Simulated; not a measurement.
CsCl-type LiH (model structure), treated with PBE (PAW).

Run with plane-wave cutoff 500 eV, 12×12×12 k mesh, gaussian smearing 0.02 eV, scalar-relativistic PAW data made under PBE.

Cell (relaxed at this level):

```
CELL_PARAMETERS angstrom
      2.50719     0.00000     0.00000
      0.00000     2.50719     0.00000
      0.00000     0.00000     2.50719
ATOMIC_POSITIONS crystal
  Li 0.00000 0.00000 0.00000
  H  0.50000 0.50000 0.50000
```

Predict the band gap.


- band gap: 0.71 eV (on the SCF k mesh)

Note: the relaxation could raise the start's symmetry but not lower it, so the cell can be a saddle point.

The computed numbers hold no vibrational or temperature effects.

A model structure was made by putting elements into a prototype or built by hand; it is no filed structure, need not be a known phase, and can be a saddle point held by its symmetry.
